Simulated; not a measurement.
cubic perovskite BaHfO3, (001) cell, strained to KTaO3 -1.0% (untilted and non-polar, as the cell's symmetry holds it, where a distortion can lie lower; ending in P4/mmm with a mean c/a of 1.09, so no longer cubic; held in plane at the lattice of KTaO3 strained by -1 %): strain -5.28 and -5.28 % in plane, +3.18 % along the normal after relaxing.

```xyz
5
Lattice="3.9844 0.0000 0.0000 0.0000 3.9844 0.0000 0.0000 0.0000 4.3402" Properties=species:S:1:pos:R:3 pbc="T T T"
Ba     0.0000     0.0000     0.0000
O      1.9922     1.9922     0.0000
Hf     1.9922     1.9922     2.1701
O      1.9922     0.0000     2.1701
O      0.0000     1.9922     2.1701
```

Levels used, each named beside its values: PBE (plane waves to 420 eV, PAW); r2SCAN (plane waves to 500 eV, PAW); HSE06 (plane waves to 420 eV, PAW). Geometries and values that name no level are of the first. No spin–orbit coupling; PBE gaps are too small against experiment. Its k-point mesh 8×8×7, Fermi–Dirac width 0.01 eV. HSE06 ran on meshes of its own (5×5×5); its edges and gaps are taken over the mesh and over extra points off it, mostly where PBE has its edges.

All levels ran on one geometry.

| level | mesh | gap (eV) | valence edge over the mean potential (eV) | conduction edge (eV) |
|---|---|---|---|---|
| PBE | 8×8×7 | 3.51 | 4.89 | 8.40 |
| r2SCAN | 8×8×7 | 4.05 | 4.55 | 8.60 |
| HSE06 | 5×5×5 | ___ | ___ | ___ |

Q: Fill in the missing entries.

A: 
- HSE06, gap (eV): 5.05
- HSE06, valence edge over the mean potential (eV): 3.81
- HSE06, conduction edge (eV): 8.86
